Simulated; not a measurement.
## ZrSi (model structure, from the rocksalt type, Fm-3m, No. 225): properties by level of theory

```json
[
 {"level (code)": "PBE", "lattice constant a (Å)": "(withheld)", "formation enthalpy (eV/atom)": "(withheld)"},
 {"level (code)": "PBEsol", "lattice constant a (Å)": "(withheld)", "formation enthalpy (eV/atom)": "-0.747"},
 {"level (code)": "PBE-D3(BJ)", "lattice constant a (Å)": "(withheld)", "formation enthalpy (eV/atom)": "-0.749"}
]
```

Task: Some entries are withheld; supply them.

Result: 
- PBE, lattice constant a (Å): 5.397
- PBE, formation enthalpy (eV/atom): -0.704
- PBEsol, lattice constant a (Å): 5.341
- PBE-D3(BJ), lattice constant a (Å): 5.336

The program's density-functional and Hartree–Fock values are scalar-relativistic unless marked +SOC, with PAW data made under PBE.

A model structure was made by putting elements into a prototype or built by hand; it is no filed structure, need not be a known phase, and can be a saddle point held by its symmetry.
